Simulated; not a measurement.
Troubleshooting the program: a failed run on GaCuSe₂ (I4_1/amd, 8 atoms in the cell). The aim is a self-consistent single point with DFT, PBEsol, plane waves, PAW files made with PBE.

Input as run:

Input:
```yaml
crystal:
  lattice:
    - [-2.651880, 2.651880, 5.341511]
    - [2.651880, -2.651880, 5.341511]
    - [2.651880, 2.651880, -5.341511]
  atoms:
    - { element: Ga, position_ang: [0.000000, 0.000000, 0.000000] }
    - { symbol: Ga, position_ang: [0.000000, 2.651880, 2.670755] }
    - { symbol: Cu, position_ang: [2.651880, 0.000000, 2.670755] }
    - { symbol: Cu, position_ang: [0.000000, 0.000000, 5.341511] }
    - { symbol: Se, position_ang: [-0.000000, 0.000000, 8.009489] }
    - { symbol: Se, position_ang: [2.651880, 0.000000, 5.338733] }
    - { symbol: Se, position_ang: [2.651880, 0.000000, 0.002778] }
    - { symbol: Se, position_ang: [-0.000000, 0.000000, 2.673533] }
basis:
  ecutwfc: 420.0 eV
kpoints:
  mp_grid:
    grid: [6, 6, 6]
hamiltonian:
  xc: pbesol
  pseudopotentials:
    paw: { folder: ./paw }
    kind: paw
scf:
  occupations:
    method: cold
    width: 0.272 eV
output:
  forces: true
  eigenvalues: true
  stress: true
```

Output (repeated stretches shortened):

```
Error: YAML parse error: error: line 7 column 9: unknown field `element`, expected one of symbol, position, position_ang, spin, spin_axis, wyckoff
 --> <input>:7:9
  |
5 |     - [2.651880, 2.651880, -5.341511]
6 |   atoms:
7 |     - { element: Ga, position_ang: [0.000000, 0.000000, 0.000000] }
  |         ^ unknown field `element`, expected one of symbol, position, position_ang, spin, spin_axis, wyckoff
8 |     - { symbol: Ga, position_ang: [0.000000, 2.651880, 2.670755] }
9 |     - { symbol: Cu, position_ang: [2.651880, 0.000000, 2.670755] }
  |
```

Question: Read the log: what does the program object to, and what is the fix?

Answer: The program does not know the word element. To fix it, write symbol. The program stopped before any SCF iteration.

An input that runs soundly differs in these lines (not the only fix; some lines may just follow from the change or write a value another way):
```diff
-    - { element: Ga, position_ang: [0.000000, 0.000000, 0.000000] }
+    - { symbol: Ga, position_ang: [0.000000, 0.000000, 0.000000] }
```

With that input, the run converged in 11 iterations: free energy E − TS (on the zero of these files) -42362.8151 eV; Fermi level (on the code's own zero) 10.23 eV; pressure -4.33 GPa; largest force (vector length) 0.058 eV/Å (DFT, PBEsol, plane waves, PAW files made with PBE).

On the sound input: this cell is a rock-salt-type ordering (Ga and Cu each have six Se neighbours), not the chalcopyrite phase in which CuGaSe₂ is known as a semiconductor, so its energy and missing gap don't describe that phase. The starting cell comes from a database of computed structures (which also holds hypothetical and non-ambient phases and stackings), without a prior relaxation at this level. Its lattice was rescaled by a random factor within 2.5 % of one. Spin polarisation is off. With a pressure of about -4 GPa the cell is away from its equilibrium volume at this level. The program's pressure includes its estimate of the finite-basis (Pulay) stress. The run gives no clean gap (levels at the Fermi energy touch, overlap or are partly filled at this smearing), which alone does not show that the compound is a metal.
